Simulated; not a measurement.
F on the unreconstructed (001) surface of TiAl3 (top plane 2 Al), one in a 1x1 cell, energies for each (14.8 Å²). Energies are against ½ F2(g), without zero-point or thermal terms; each row is named by its start.

Calculation: PBE (plane waves to 420 eV, PAW).

Which site binds most strongly?
A. bridge Al-Al (span 2.7 Å)
B. top Al

A, bridge Al-Al (span 2.7 Å). Adsorption energies: bridge Al-Al (span 2.7 Å) -4.03 eV; top Al -3.87 eV.
